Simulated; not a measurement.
Converging the SCF threshold: AlN (R3m, 2 atoms in the cell)

```
CELL_PARAMETERS angstrom
      0.00000     2.20095     2.20095
      2.20095     0.00000     2.20095
      2.20095     2.20095     0.00000
ATOMIC_POSITIONS crystal
  Al 0.00656 0.00656 0.00656
  N  0.25000 0.25000 0.25000
```

Level of theory: PBEsol, PAW files made with PBE (plane waves).

Base settings: basis.ecutwfc = 30.9 Ry; kpoints.mp_grid.grid = 10 10 10; hamiltonian.xc = pbesol; hamiltonian.pseudopotentials = {kind: paw} (the program's default PAW files); scf.occupations.method = fermi_dirac; scf.occupations.width = 0.0037 Ry.

The mesh stays at the base's, so the ladder's end is converged at best in this setting alone.

Only quantities that move along the ladder and can be compared are tabulated.

The count of work is k-points × plane waves × bands × iterations; it is no time. 

The starting cell has typed, rounded lattice constants, without a prior relaxation at this level. Its lattice was rescaled by up to half a per cent. One atom was moved a little off its site on purpose. The program's pressure includes its estimate of the finite-basis (Pulay) stress.

```csv
scf.convergence.dr2_threshold,pressure (GPa),count of work / last
0.1 eV,-3.05,0.40
0.01 eV,-2.96,0.50
0.001 eV,-2.96,0.50
0.0001 eV,-2.96,0.50
1e-05 eV,-2.94,0.60
1e-06 eV,-2.94,0.60
1e-07 eV,-2.95,0.70
1e-08 eV,-2.95,0.70
1e-10 eV,-2.95,0.80
1e-12 eV,-2.95,1.0
```

Coarsest scf.convergence.dr2_threshold that holds the pressure within 0.1 GPa of the last step, with all finer ones: 0.01 eV; the step before is off by 0.11 GPa.

Keys are those of the program.
